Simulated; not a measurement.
## AlN: carrier doping

The parent structure is AlN in the wurtzite structure (space group P6_3mc, No. 186; a = 3.1136 Å, c = 4.9832 Å).

Carriers are added at fixed cell with a uniform background, and the atoms are relaxed. All runs are without spin polarisation, so a magnetic state, which dense holes in the N 2p bands may favour, was not tried; the Fermi–Dirac width is that of 300 K.

Level of theory: PBEsol, PAW, 420 eV (no spin-orbit coupling), earlier PAW set.

Notes on the quantities. Fermi level from band edge: Fermi level relative to the doped band's edge (positive inside the band; to 0.05 eV).

```csv
case,Fermi level from band edge,gap between the host's bands
undoped,–,4.10 eV
electrons 1.5×10^21 cm⁻³,+0.85 eV,4.08 eV
electrons 7.0×10^21 cm⁻³,+1.20 eV,4.06 eV
electrons 1.0×10^22 cm⁻³,+1.30 eV,4.05 eV
electrons 2.0×10^22 cm⁻³,+1.55 eV,4.03 eV
holes 1.5×10^21 cm⁻³,+0.20 eV,4.13 eV
holes 7.0×10^21 cm⁻³,?,4.25 eV
holes 1.0×10^22 cm⁻³,+0.45 eV,?
holes 2.0×10^22 cm⁻³,+0.60 eV,4.56 eV
```

Fill in the withheld entries from the trend.


- holes 7.0×10^21 cm⁻³, Fermi level from band edge: +0.40 eV
- holes 1.0×10^22 cm⁻³, gap between the host's bands: 4.32 eV

Carriers are added with a uniform compensating background; total energy and stress of such cells depend on the potential's zero and are not compared; many-body gap narrowing is missing at this level. Whether these cells are dynamically stable was not tested.
